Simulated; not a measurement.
Base system: Zr in the hcp (Mg type) structure (space group P6_3/mmc, No. 194; a = 3.230 Å, c = 5.179 Å; relaxed with 0.1 eV smearing). Axes: x lies along a and z along c of the hexagonal cell.

All numbers come from an electronic-structure code, PBE, PAW, cutoff 420 eV, spin-orbit coupling left out.

Now apply this change: the cell is stretched by 4.80 % along y with no lateral relaxation, atoms relaxed at fixed cell.

Question: Predict the stress tensor and what it implies for the stiffness.

Answer: Stress of the strained cell less that of the base (GPa, compression positive):
```
   -3.0     0.0     0.0
    0.0    -5.9     0.0
    0.0     0.0    -3.1
```

Then −Δσ_ii/ε with ε = 0.0480 gives secant stiffness values (nonlinear terms included at this strain): C22 ≈ 122 GPa, C12 ≈ 63 GPa and C23 ≈ 64 GPa.

As a check, the harmonic strain energy −½ V₀ Δσ:ε is 21 meV/atom; the computed energy rise is 21 meV/atom.

Whether these cells are dynamically stable was not tested. The final runs are not spin-polarised.
